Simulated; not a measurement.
Antifluorite Na2Te, treated with PBE-D4 (plane waves, PAW).

Numerical settings: plane-wave cutoff 500 eV, scalar-relativistic PAW data made under PBE.

Computed at the level's own relaxed cell.

### Question
What does this level give for the volume per atom and lattice constant a?

### Answer

* **volume per atom**: 31.81 Å³/atom
* **lattice constant a**: 7.254 Å

Spin–orbit coupling is not included.

Cost on a shared machine: roughly 10 core-seconds.
